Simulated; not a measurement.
Base system: HfO₂ (space group P4_2/nmc, No. 137; a = 3.5671 Å, c = 5.1660 Å).

The other end (x = 1) is ZrO2 (space group P4_2/nmc, No. 137): 11.09 Å³/atom, gap 4.00 eV; this end may not be an ambient phase.

Computed with PBEsol (PAW; 420 eV plane waves; no spin-orbit coupling).

Zr replaces a fraction x of Hf; each row is one arrangement (x, atoms in the cell, starting space group or random), fully relaxed.

One change was made to it. Results:

```tsv
quantity	base	after
band gap	4.57 eV	4.11 eV
volume per atom	10.96 Å³	11.05 Å³
```

What was done to the base?
A) x(Zr) = 0.25, 12 atoms, I-42m
B) x(Zr) = 0.5, 12 atoms, Pmmn
C) x(Zr) = 0.75, 12 atoms, Pmm2

C, x(Zr) = 0.75, 12 atoms, Pmm2. For comparison, the band gap in the other runs: x(Zr) = 0.5, 12 atoms, Pmmn gives 4.17 eV; x(Zr) = 0.25, 12 atoms, I-42m gives 4.39 eV.

Each cell is one ordered arrangement of few atoms, which overstates ordering effects compared with a random alloy. With Hf present, leaving out spin-orbit coupling can change the band edges. Stability against distortions was not tested. This is not the structure that HfO2 has at room temperature and ambient pressure. This is not the structure that ZrO2 has at room temperature and ambient pressure.
